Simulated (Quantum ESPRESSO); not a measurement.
Worked example: self-consistent single point of Mg7Cu (P-6m2, 8 atoms in the cell) in Quantum ESPRESSO.

Computed with PBEsol, PseudoDojo standard norm-conserving (PBESOL) pseudopotentials (plane waves; Quantum ESPRESSO).

The change in words: lattice scaled by 0.98. Reference geometry:
```
Mg7Cu
1.0
    6.19671     0.00000     0.00000
   -3.09836     5.36651     0.00000
    0.00000     0.00000     5.01070
Mg Cu
7 1
Cartesian
  0.00000   1.78089   0.00000
 -1.55605   4.47606   0.00000
  1.55606   4.47606   0.00000
  4.59933   2.65542   2.50535
  3.09836   0.05567   2.50535
  1.59739   2.65542   2.50535
  0.00000   0.00000   2.50535
  3.09836   1.78883   0.00000
```

Reference input (self-consistent single point, DFT, PBEsol, plane waves, PseudoDojo standard norm-conserving (PBESOL) pseudopotentials): ecutwfc = 95 Ry; occupations = smearing; smearing = gaussian; degauss = 0.0073499 Ry; potentials = {Mg: Mg.upf, Cu: Cu.upf}; K_POINTS = automatic 4 4 5 0 0 0; conv_thr = 1e-10 Ry; mixing_beta = 0.7. This run's input differs from it in these lines:

```diff
@@ -36,5 +36,5 @@
 CELL_PARAMETERS {angstrom}
-   6.196709838     0.000000000     0.000000000
-  -3.098354919     5.366508140     0.000000000
-   0.000000000     0.000000000     5.010700000
+   6.072775834     0.000000000     0.000000000
+  -3.036387917     5.259178144     0.000000000
+   0.000000000     0.000000000     4.910486000
```

Output (repeated stretches shortened):

```
     Self-consistent Calculation

     iteration #  1     ecut=    95.00 Ry     beta= 0.70

     total energy              =   -1208.39151240 Ry
     estimated scf accuracy    <       1.05295780 Ry

     iteration #  2     ecut=    95.00 Ry     beta= 0.70

     total energy              =   -1208.82601285 Ry
     estimated scf accuracy    <       4.09449840 Ry

     iteration #  3     ecut=    95.00 Ry     beta= 0.70

     total energy              =   -1209.14794021 Ry
     estimated scf accuracy    <       0.36564638 Ry

   [... 7 blocks of this kind left out ...]

     iteration # 11     ecut=    95.00 Ry     beta= 0.70

     total energy              =   -1209.17087208 Ry
     estimated scf accuracy    <       0.00000008 Ry

     iteration # 12     ecut=    95.00 Ry     beta= 0.70
     End of self-consistent calculation

     the Fermi energy is     6.9779 ev

!    total energy              =   -1209.17087209 Ry
     estimated scf accuracy    <          6.4E-11 Ry
     smearing contrib. (-TS)   =      -0.00138256 Ry
     internal energy E=F+TS    =   -1209.16948953 Ry

     convergence has been achieved in  12 iterations

     Forces acting on atoms (cartesian axes, Ry/au):

     atom    1 type  1   force =     0.00000000    0.00126638    0.00000000
     atom    2 type  1   force =     0.00109671   -0.00063319    0.00000000
     atom    3 type  1   force =    -0.00109671   -0.00063319    0.00000000
     atom    4 type  1   force =    -0.00180543   -0.00104237    0.00000000
     atom    5 type  1   force =     0.00000000    0.00208474    0.00000000
   [... lines left out ...]

     Total force =     0.004225     Total SCF correction =     0.000010

          total   stress  (Ry/bohr**3)                   (kbar)     P=       16.58
   0.00016643   0.00000000   0.00000000           24.48        0.00        0.00
   0.00000000   0.00016643   0.00000000            0.00       24.48        0.00
   0.00000000  -0.00000000   0.00000535            0.00       -0.00        0.79

   JOB DONE.
```

The run converged in 12 iterations. Against the reference run the free energy rises by 1.9 meV/atom, the pressure goes from -1.06 to 1.66 GPa and the largest force goes from 0.071 to 0.054 eV/Å. Both runs use the same 4×4×5 k-mesh, which is coarse for a metal and wasn't tested for convergence: a denser mesh may shift the pressures and forces, and even the sign of so small an energy change.

The starting cell comes from a database of computed structures (which also holds hypothetical and non-ambient phases and stackings), without a prior relaxation at this level. For this run, on top of that: lattice scaled by 0.98. Spin polarisation is off.

Cost on one core of a shared machine: roughly 3 min.
